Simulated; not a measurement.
Starting geometry of a relaxation of a model of amorphous Ge24N32, as a machine-learned potential (CHGNet) and a short ab initio anneal left it, thermal displacements included (the thermostat lags, so the frame can be far hotter than the set 300 K). It is a model cell: composition and starting density were chosen by hand, and all elements were melted together.

```xyz
56
Lattice="9.2727 0.0000 0.0000 0.0000 9.2727 0.0000 0.0000 0.0000 9.2727" Properties=species:S:1:pos:R:3 pbc="T T T"
Ge     1.0063     4.2502     3.2635
Ge     1.7797     2.2840     6.5166
Ge     8.0723     2.2370     4.7846
Ge     2.7597     8.2150     1.7219
Ge     9.2211     8.3989     6.8316
Ge     4.3788     6.2031     4.0410
Ge     1.3005     7.0828     5.0630
Ge     3.6538     4.8657     1.2980
Ge     9.1276     8.5065     0.3872
Ge     5.2892     8.9116     8.7456
Ge     5.4008     3.0882     2.4381
Ge     1.3838     5.8302     0.1806
Ge     0.5446     1.0935     2.5505
Ge     8.4931     8.2258     3.8505
Ge     4.9899     1.3713     5.8756
Ge     7.4789     5.8310     8.5316
Ge     4.5351     2.9217     8.2559
Ge     4.1360     6.1243     7.3290
Ge     5.2520     9.1189     3.1416
Ge     6.2324     4.5601     5.8210
Ge     2.9142     1.6418     3.6368
Ge     1.9768     1.0045     8.8653
Ge     0.0868     4.6513     6.4159
Ge     6.1957     7.7070     5.8350
N      2.0407     0.1067     3.0284
N      7.6369     5.1204     6.6858
N      4.2323     7.6394     2.7396
N      1.0822     7.4736     1.2567
N      7.3067     3.6886     2.3312
N      7.5715     8.3997     1.7518
N      0.3323     3.0805     5.5920
N      0.7293     5.4195     4.7958
N      1.8490     4.9349     1.8890
N      0.4690     1.0503     0.6607
N      2.6781     2.5106     8.1734
N      3.2967     2.0218     5.4522
N      7.6883     8.6676     5.5800
N      5.9964     6.1774     4.8335
N      5.1736     1.1921     7.6299
N      8.3518     0.8229     3.6109
N      4.5983     1.4817     2.7168
N      3.2898     9.1193     0.1549
N      6.5967     9.1630     1.6094
N      8.1777     3.6746     3.2028
N      3.2553     6.5113     5.5654
N      6.3452     2.8060     5.2321
N      8.3808     7.7281     8.2367
N      5.0052     3.5662     0.6708
N      1.4836     2.5589     3.1988
N      5.4108     7.4094     7.5312
N      3.1029     5.9974     8.8671
N      0.1775     5.1166     8.3822
N      5.1435     8.9795     4.9744
N      1.2245     0.5824     7.1069
N      4.7131     4.3776     6.8236
N      4.4425     4.6622     2.9793
```

Level of theory: PBE, scalar-relativistic without spin-orbit coupling (plane waves to 420 eV, PAW). Sampling: the zone centre alone; Fermi-Dirac width 0.02 eV; no spin polarisation. The cell may change its volume, not its shape.

Bonds are counted up to Ge-Ge 2.81 Å, Ge-N 2.42 Å, N-N 1.70 Å. Two cations that share two anions don't count as bonded, nor two that share one unless they lie closer than Ge-Ge 2.57 Å.

Question: What does the relaxation do?

Answer: The energy falls by 100 meV/atom in 12 steps, and the largest force component goes from 3.15 to 0.023 eV/Å. The calculation finished and met its thresholds. The volume changes by +2.2 %, to 814.7 Å³ (the energy change holds a step of up to some meV/atom where a fresh plane-wave basis is taken at the new cell). Stress components of up to 1.4 GPa stay. Mean coordination at one set of cut-offs (Ge-Ge and N-N bonds included): Ge 3.92 to 3.92, N 2.94 to 2.94. A later run seeded with moments lost them.

Question: Which 12 atoms move most, and how (Å, apart from the cell's own change and a common shift)?

Answer: 
```tsv
atom	dx	dy	dz
N52	0.24	0.36	-0.38
N31	-0.16	-0.29	0.43
N33	-0.09	-0.10	-0.37
N37	0.20	-0.29	0.11
Ge2	0.02	-0.34	-0.06
Ge16	0.31	0.00	0.01
Ge9	-0.18	-0.01	0.25
N48	-0.27	-0.09	-0.05
Ge7	0.14	-0.12	0.22
N53	0.25	0.12	-0.06
N54	0.01	-0.25	0.12
Ge14	0.21	0.09	0.13
```
